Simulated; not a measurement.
Take SnO (space group P4/nmm, No. 129; a = 3.837 Å, c = 4.759 Å; layered, stacked along the Cartesian z axis) as the base. Axes: x, y, z lie along a, b, c of the conventional cell.

Level of theory: plane-wave PAW DFT at the PBE-D3(BJ) level (unnamed code 420 eV), no spin-orbit coupling.

Base values:

| Item | Result |
|---|---|
| Band gap | zero |
| Pressure | 0.0 GPa |
| Shortest interatomic distance | 2.241 Å |

Perturbation: the cell is stretched by 3.00 % along x with no lateral relaxation, atoms relaxed at fixed cell.

Q: What happens to the band gap, energy relative to the base, pressure, largest internal atomic displacement and shortest interatomic distance?

A: The band gap changes from zero to 0.26 eV; the energy rises by 4.4 meV/atom; the pressure (mean of the normal stresses, compression positive) goes from zero to -1.8 GPa; the largest internal atomic displacement is 0.027 Å; the shortest interatomic distance rises by 0.005 Å, from 2.241 Å to 2.246 Å.

The cells carry an imposed strain or load. Stability against distortions was not tested. All final runs are without spin polarisation. The zero or small gap of SnO can change with the level of theory.
